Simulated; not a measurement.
Consider this model of amorphous Si40O80 on silicon (001). The first 72 atoms are the crystal; the cell repeats, so the film has two interfaces. The lateral cell is the crystal's; the film's thickness and make-up were set by hand, and it can trade atoms with the crystal's faces.

The film was packed at random, melted and quenched on the CHGNet potential while the crystal's atoms were held, annealed with the faces free, and all was then relaxed with DFT. O atoms were pushed apart under 1.9 Å during the dynamics, to hinder bonds among them. The hot cell started wider than the set density and was brought back towards it in steps. It is the lowest in DFT energy of 8 quenches. It is a model cell: composition and starting density were chosen by hand. No dispersion term was used.

```xyz
192
Lattice="11.6036 0.0000 0.0000 0.0000 11.6036 0.0000 0.0000 0.0000 24.6818" Properties=species:S:1:pos:R:3 pbc="T T T"
Si     1.5944     0.4205     0.2585
Si     1.6593     3.5600    24.5319
Si     2.5477     8.2664    24.4639
Si     5.5418    11.0010     0.1657
Si     6.1975     4.3629    24.4394
Si     5.7167     8.6462     0.5058
Si     9.9179    11.4554     0.5402
Si     9.6293     4.3046    24.3138
Si     9.5305     8.3440     0.2587
Si     0.0663     0.3062     1.9369
Si    11.4524     4.0775     1.2174
Si    11.5868     7.5910     1.2106
Si     4.1065     0.0388     1.8643
Si     4.2908     4.1614     1.2721
Si     3.8763     7.9683     1.8075
Si     7.9386     0.2025     1.6444
Si     7.9319     4.1600     1.3006
Si     7.6948     8.0789     1.6586
Si    11.5606     2.3759     2.8752
Si     0.1131     5.8557     2.7820
Si     0.2358    10.0273     3.2270
Si     4.0172     2.2420     2.7362
Si     4.1409     5.9074     2.9330
Si     4.0135     9.8055     3.2819
Si     7.8374     2.2570     2.7559
Si     7.8564     6.0207     2.8261
Si     7.8302     9.8995     3.0804
Si     2.0186     2.2937     4.0977
Si     2.0907     5.9059     4.1822
Si     2.1000     9.8746     4.5792
Si     5.9374     2.2238     4.1552
Si     6.0317     5.9358     4.3424
Si     5.9833     9.7907     4.4985
Si     9.6760     2.2090     4.2293
Si     9.7879     5.9862     4.2115
Si     9.7954     9.8463     4.3667
Si     2.0534     0.3894     5.5381
Si     2.0133     4.0443     5.6687
Si     2.1115     7.7885     5.6656
Si     5.9860     0.2865     5.5087
Si     6.0376     4.0113     5.7236
Si     5.9768     7.8157     5.7886
Si     9.7100     0.2596     5.5568
Si     9.7349     4.0659     5.6352
Si     9.8526     7.8790     5.6769
Si     0.0653     0.2054     6.7849
Si    11.6029     3.9872     7.0515
Si     0.2125     7.7098     7.0225
Si     4.0480     0.2558     6.7706
Si     4.0239     4.0204     6.9333
Si     3.9909     7.7751     7.1035
Si     7.8119     0.3067     6.9786
Si     7.9833     4.0667     7.1952
Si     7.9308     7.8833     7.0735
Si    11.5130     1.9139     8.3508
Si    11.5824     5.8533     8.5254
Si     0.1687     9.8499     8.0487
Si     4.0573     2.0466     8.2229
Si     3.8838     5.7905     8.4616
Si     3.9155     9.9490     8.1080
Si     7.8470     2.0555     8.5851
Si     8.2439     6.0358     8.5260
Si     7.7205     9.9603     8.2692
Si     2.0070     1.8636     9.2750
Si     1.9540     5.0539     9.5887
Si     2.0180    10.4107     9.3972
Si     5.8052     2.3431     9.8056
Si     5.5167     5.4631    10.1074
Si     5.7195     9.9956     9.6232
Si     9.7407     1.3701     9.9638
Si     9.9001     6.5685    10.1523
Si     9.8029     9.7557     9.2867
Si     9.2314     2.6393    12.9228
Si    10.5274     4.7882    18.3696
Si     7.1100     9.9325    16.3716
Si     6.9824     1.9350    14.8929
Si     7.5314     9.6115    13.2342
Si     6.6504     5.0800    15.1479
Si     9.6072     2.2257    23.1236
Si     2.0843     4.3228    21.5635
Si    10.5161     4.4730    13.6848
Si     1.2419     2.8572    18.9559
Si     0.6157    11.0165    14.3226
Si     5.0869     0.3989    15.1953
Si     0.2734     8.5589    16.0656
Si     4.4120     0.3552    21.9663
Si     6.8463     2.4215    21.8413
Si     2.1161     8.7692    20.2667
Si     2.1636     6.4710    16.9064
Si    10.8348     1.3141    20.5785
Si     5.4894     7.8723    11.8113
Si     0.1413     6.5928    20.6533
Si     3.6761     8.8198    13.0512
Si    10.4160    10.4964    12.1310
Si     3.4742     6.9547    19.5462
Si     5.4153    11.4096    11.5986
Si     7.0651     6.9716    20.7898
Si     4.2134    10.5748    19.3287
Si     4.4398     5.8104    21.2679
Si     1.4728    11.2430    22.0214
Si     1.5206     5.8105    12.5505
Si     6.1616     8.2673    18.6773
Si    10.9410     6.1375    16.2858
Si     8.7827     2.1612    19.4068
Si     2.9830     1.0257    17.4196
Si     8.7860     0.8161    17.3045
Si     3.7396    11.1177    13.3995
Si     3.8473     6.2731    14.5967
Si     1.5329     8.7500    11.9725
Si     0.1237    11.3980    16.5595
Si     5.7455     7.3179    23.3218
Si     9.4669     6.2929    22.6626
O      2.4260     6.2142    18.4903
O      2.4793     2.4784    17.9644
O      2.1949     9.1228    10.4976
O      6.8556     8.2159    12.7091
O      1.9478     3.4057     9.9435
O     10.2537     5.4918    14.9270
O      3.7139     4.4165    21.7211
O      8.4777     6.2782    21.3224
O      6.3698     3.4454    14.9710
O      7.9267     1.8694    13.5156
O      9.6688     1.9685    11.4917
O      0.5545     9.3257    14.5785
O      2.7834     0.6723    21.8756
O      5.6999    10.7390    16.0976
O      6.4250     5.9287    23.9308
O      3.9906     0.3672    18.5294
O      6.3445     3.4986    23.0176
O      0.4816     8.9360     2.0130
O      3.9032     1.1767    16.0768
O     11.3734     9.8264    17.0076
O     10.7607     5.9017    19.5567
O      3.8005     7.8981    14.4325
O      4.7939     7.3596    18.5851
O      9.8546     9.9314    24.5739
O      2.0759    11.4633    13.6564
O      2.2120     5.5965    11.1152
O      0.2876     4.8120    12.9005
O      0.0992     0.0413    21.2152
O      4.6077    10.7696    20.8896
O      0.8984     7.3134    12.4438
O      1.3736     3.9309    22.9602
O      2.8688    11.1740     0.8107
O      8.1466    10.8901    17.2196
O      1.0964    11.2248    23.6044
O      5.7489     1.3559    11.1418
O      1.5112     5.7645    21.0315
O      9.0433     9.7853    12.6159
O     10.4990     2.8214    14.0027
O      5.3010     6.2610    11.5485
O      7.7000     9.6009    14.8648
O      6.9500     8.5102    17.2236
O      9.0736     7.6066    23.5401
O      6.8930     6.0227     9.4886
O      9.3705     3.6680    18.8105
O      0.3549     4.0017    18.2507
O      3.5135     5.9853    16.1612
O      0.9206     5.6231    16.2716
O      6.5876    10.8672    12.7059
O      9.1349     4.3049    12.7418
O      6.0212     5.6648    20.8020
O     10.6671     2.3806    21.8557
O      5.5629     9.7901    18.8588
O     10.9544     6.6134    22.0710
O      8.0206     1.6957    16.1484
O      5.6781     8.4825    10.3070
O      1.9118     9.7225    21.5956
O      5.3247     5.6708    14.3403
O      0.6092     8.0652    20.0937
O      0.2161     1.6501    19.3033
O      4.8364    11.4052    23.4246
O      5.4750     1.5473    21.5617
O     10.9795    11.5005    13.2926
O      1.5924     0.1869    17.1915
O      2.9373     4.4417     0.3473
O      2.7599     9.8166    19.1438
O      8.1346     1.6987    22.5688
O      4.3358     6.7949    22.6077
O      2.6909     5.6122    13.6600
O      9.8477     8.3240    10.0742
O      1.8361     3.2460    20.4043
O      6.5848     7.9554    22.0309
O      0.1163     9.6091    11.8097
O      1.7415     8.0436    16.6419
O      9.9852    11.1588    10.5591
O     10.1275     0.9736    24.0282
O     10.4132     0.6993    16.9589
O      1.1034     7.4467    24.6678
O      5.6588     3.8541    10.4495
O      2.0602     1.9636    24.5918
O      6.9930     0.1596     0.2481
```

All values below come from PBE, scalar-relativistic without spin-orbit coupling (plane waves to 420 eV, PAW). Sampling: a 2×2×1 Γ-centred mesh; Fermi-Dirac width 0.05 eV; no spin polarisation. On the 2D mesh stress components reach 1.3 GPa and force components 0.19 eV/Å. The crystal spans z = 24.3 to 10.2 Å across the cell's face (c = 24.7 Å).

The simulated quench (nominally 670 K/ps over its main leg) is rapid and tends to freeze in more defects than a deposited or slowly cooled glass has. Values belong to this one cell and scatter from quench to quench.

log10 of the states by slice (weights in the atoms' Voronoi cells, binned by the atoms' height, so slices without atoms are blank; states per eV and 1 Å slice, plus 0.01; Gaussian width 0.15 eV), x = z in Å, y = E - EF in eV:

```
|8987997998866757877867778|
|8987997998876756757767768|
|8987997998877856657767668|
|7987996898777868766767668|
|7887996888776768656656668|
|7887996888765656746634658|
|7886886887764544746644658|
|7886885787654523424424658|
|6775775777653412333534647|
|4665775777743322353645745|
|3554665676632210231533534|
|0221342444511100000100101|
|2333451665714200000000003|
|4654563676723200000002226|
|6765774677632200000103347|
|7876775787632311000102347|
|7876885787643413111312457|
|7887886887765647434655657|
|7887986887766768656877767|
|7887987898766768665876767|
|7887997897776766766644667|
|7897997997775765756534667|
|7887997997875675766536668|
|8887997997875665666647778|
|8887997887877665667868888|
|8887996887888787978879988|
|8887996888889898989889998|
|8887996888999998999979999|
|8886886888999988999979999|
|8886776788999988999989999|
|9886775788999988999989999|
|9886775788999989999989999|
|9886775788999989999989999|
|9886775788999989999889999|
|8886775788999989999989999|
|8886885788999988899978989|
```
Scale: ten equal steps from -1.993 (start of '0') to 0.9829 (end of '9'), in the order '0123456789'; x runs from 0.494 to 24.2, y from -6.00 (bottom) to 2.75 (top).

The film has filled gap states; no band offsets are read from this model.
